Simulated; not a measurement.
**One system, several functionals: AlN (wurtzite), prismatic {10-10} plane, cut in the gap of 1.81 Å between AlN and AlN layers, slip along 1/3<11-23>**

Plane waves (420 eV; r2SCAN 500 eV), PAW. Every level runs on PBE's geometry and lattice, references too; where a level's own lattice differs, its energies carry a bias. One fault in a tilted cell, atoms relaxed along the normal alone, height held, which raises the fault energies: they are upper bounds to those of a crystal free to open at the fault. The relaxation kept the symmetry of its start, so a lower minimum of less symmetry isn't excluded. Γ-centred 8×5×2 mesh, Fermi-Dirac smearing of 0.05 eV. No spin-orbit coupling.

| level | highest fault energy of the shifts 1/6, 1/3, 1/2 and 2/3 (J/m²) | pressure of the bulk reference at PBE's lattice (GPa) | cost of a single point against PBEsol's (rough) |
|---|---|---|---|
| LDA | 5.65 | -8.1 | 1 |
| PBEsol | 5.80 | -3.4 | 1 |
| PBE | 5.89 | 0.0 | like PBEsol |
| r2SCAN | 6.14 | -4.6 | 3 |
